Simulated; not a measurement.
Base system: PbF₂ in the fluorite structure (space group Fm-3m, No. 225; a = 5.899 Å). Axes: x, y, z lie along the cube axes.

Method: Kohn–Sham DFT with the PBEsol functional, run with PAW and 420 eV plane waves, spin-orbit coupling left out.

Before the change:

| Property | Result |
|---|---|
| Pressure | -0.01 GPa |

Now apply this change: a pure shear with ε_xy = ε_yx = 0.0171, atoms relaxed at fixed cell.

Q: How does this affect the pressure?

A: The pressure (mean of the normal stresses, compression positive) is nearly the same (-0.01 GPa against 0.02 GPa).

Q: What happens to the energy relative to the base?

A: The energy rises by 1.4 meV/atom.

The cells carry an imposed strain or load. No phonon test of stability was made.
